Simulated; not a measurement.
A self-consistent single point of AlN (P6_3mc, 12 atoms in the cell) with the unnamed code.

Method of the run: PBE, PAW files (plane waves; the unnamed code).

```
CELL_PARAMETERS angstrom
      3.09247     0.00000     0.00000
     -1.54624     2.67816     0.00000
      0.00000     0.00000    15.17464
ATOMIC_POSITIONS crystal
  Al 0.00000 0.00000 0.00000
  Al 0.00000 0.00000 0.50000
  Al 0.66667 0.33333 0.83325
  Al 0.33333 0.66667 0.33325
  Al 0.66667 0.33333 0.16650
  Al 0.33333 0.66667 0.66650
  N  0.00000 0.00000 0.87460
  N  0.00000 0.00000 0.37460
  N  0.66667 0.33333 0.70785
  N  0.33333 0.66667 0.20785
  N  0.66667 0.33333 0.04150
  N  0.33333 0.66667 0.54150
```

Reference input (self-consistent single point, DFT, PBE, plane waves, PAW files): kpoints.mp_grid.grid = 12 12 3; hamiltonian.xc = pbe; hamiltonian.pseudopotentials = {kind: paw} (the program's default PAW files); scf.occupations.method = cold; scf.occupations.width = 0.0037 Ry. This run's input differs from it in these lines:

Unnamed-code input:
```diff
@@ -20,3 +20,3 @@
 kpoints:
-  mp_grid: { grid: [12, 12, 3] }
+  mp_grid: { grid: [19, 19, 4] }
 hamiltonian:
```

Output (repeated stretches shortened):

```
SCF iter   1: F=—  HF=-5553.989607 eV  |F-HF|=—  |Δ(HF+E_count)|=         —  Δρ=1.38e-1  dr2=2.95e1  ethr=3.10e-3  ⟨swp⟩=7.7  Hψ=21855  notcnv=0  defer=84
all-band conjugate gradients solve this SCF's bands
preconditioner: auto → none
SCF iter   2: F=—  HF=-5545.590559 eV  |F-HF|=—  |Δ(HF+E_count)|=    8.40e0  S|Δr|=    0.00e0  Δρ=3.58e-2  dr2=1.12e0  ethr=3.10e-3  ⟨swp⟩=3.5  Hψ=10301  notcnv=0  defer=772
   [... lines left out ...]
SCF iter   5: F=—  HF=-5545.349565 eV  |F-HF|=—  |Δ(HF+E_count)|=   1.77e-4  S|Δr|=    0.00e0  Δρ=2.56e-4  dr2=6.02e-5  ethr=1.90e-6  ⟨swp⟩=2.1  Hψ=6005  notcnv=0  defer=772
SCF iter   6: F=—  HF=-5545.349339 eV  |F-HF|=—  |Δ(HF+E_count)|=   2.27e-4  S|Δr|=    0.00e0  Δρ=8.31e-5  dr2=3.34e-6  ethr=1.25e-7  ⟨swp⟩=2.0  Hψ=6076  notcnv=0  defer=772
SCF iter   7: F=-5545.349341 eV  HF=-5545.349341 eV  |F-HF|=5.12e-8  |Δ(HF+E_count)|=   2.76e-6  S|Δr|=    0.00e0  Δρ=1.33e-5  dr2=9.29e-8  ethr=2.08e-10  ⟨swp⟩=12.9  Hψ=24996  notcnv=0
SCF 1 converged in 7 iterations: F = -5545.349341 eV  dr2 = 9.29e-8
Stability not checked (fill_not_monotonic)
Free energy (F): -5545.349341 eV
Internal energy: -5545.349341 eV  (E = F + TS)
E sigma→0 (E₀):  -5545.349341 eV
Fermi energy:    8.898863 eV
--- Forces (eV/Å), atoms counted from 1 ---
  atom   1  Al     0.00000000     0.00000000    -0.16604232
  atom   2  Al    -0.00000000    -0.00000000    -0.16604232
  atom   3  Al    -0.00000000    -0.00000000     0.12025420
  atom   4  Al     0.00000000     0.00000000     0.12025420
  atom   5  Al     0.00000000     0.00000000     0.04131407
   [... lines left out ...]
  atom  12  N      0.00000000     0.00000000    -0.07480839
--- Stress (GPa, compression-positive) ---
        4.330511       0.000000       0.000000
        0.000000       4.330511       0.000000
        0.000000       0.000000       2.024479
  P = ⅓ Tr σ = 3.5618 GPa (35.618 kbar)
  The stress holds the Pulay correction. Without it, at fixed plane waves, as pw.x and ABINIT print it: P = 3.2982 GPa
```

The run converged in 7 iterations. Against the reference run the free energy stays essentially unchanged (within 1 meV/atom), the pressure stays at 3.56 GPa, the largest force stays at 0.166 eV/Å and the gap on the mesh goes from 3.836 to 3.864 eV. This rise is a matter of sampling: the denser mesh misses the k-point at which the coarser one finds a lower conduction-band state, so the smaller value is the closer one to this level's true gap.

The starting cell was generated: these elements placed on a structure prototype, without a prior relaxation; it need not be a known phase or ordering of this composition. Its lattice was rescaled by a random factor within 2.5 % of one. With a pressure of about 4 GPa the cell is away from its equilibrium volume at this level. The unnamed code's pressure includes its estimate of the finite-basis (Pulay) stress.

Cost on one core of a shared machine: roughly 50 s.
